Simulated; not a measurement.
AlHO2: response to strain

Take AlHO2 (space group Cmc2_1, No. 36; a = 2.8685 Å, b = 11.8833 Å, c = 3.7154 Å; layered, stacked along the Cartesian y axis) as the base. Axes: x, y, z lie along a, b, c of the conventional cell.

Strains are applied to the cell and any free atomic positions relax; under biaxial strain the out-of-plane vector relaxes too.

Levels (PAW): PBEsol (420 eV, scalar-relativistic without spin-orbit coupling); HSE06 (420 eV, spin-orbit coupling left out).

Band gaps by level, all at the geometries relaxed with PBEsol:

| case | PBEsol | HSE06 |
|---|---|---|
| base | 5.40 eV | 7.32 eV |
| biaxial strain −3.39 %, plane normal [001], relaxed out of plane | 5.86 eV | 7.83 eV |
| uniaxial strain ε_xx = −2.10 % | 5.52 eV | 7.46 eV |

Single points use the geometry relaxed with PBEsol. HSE06 gaps are upper bounds (no full band path). Stability against distortions was not tested. No dispersion term is included in the PBEsol runs.
